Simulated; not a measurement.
Take YN in the rock salt structure (space group Fm-3m, No. 225; a = 4.906 Å) as the base. Axes: x, y, z lie along the cube axes.

Method: PBE, PAW, 420 eV (scalar-relativistic without spin-orbit coupling).

Base values:

The shortest interatomic distance is 2.453 Å. The valley order is X along ⟨100⟩ 0.21 eV.

The change: strain tensor (xx, yy, zz, yz, xz, xy) = (−1.09, −0.53, +1.04, −0.66, −1.16, +1.78) %, atoms relaxed at fixed cell.

**Question.** What happens to the shortest interatomic distance, valley order and stress?

**Answer.** The shortest interatomic distance decreases by 0.026 Å, from 2.453 Å to 2.427 Å; the valley order (the lowest conduction-band minima on the path, energy above the VBM, named in the base's zone) changes from X along ⟨100⟩ 0.21 eV to X along [100] 0.05 eV; X along [010] 0.07 eV; X along [001] 0.11 eV; the stress (xx, yy, zz, yz, xz, xy; compression positive) is (3.32, 1.84, -1.84, 1.81, 2.97, -4.64) GPa.

The levels and masses belong to the bands next to the band gap. Stability against distortions was not tested.
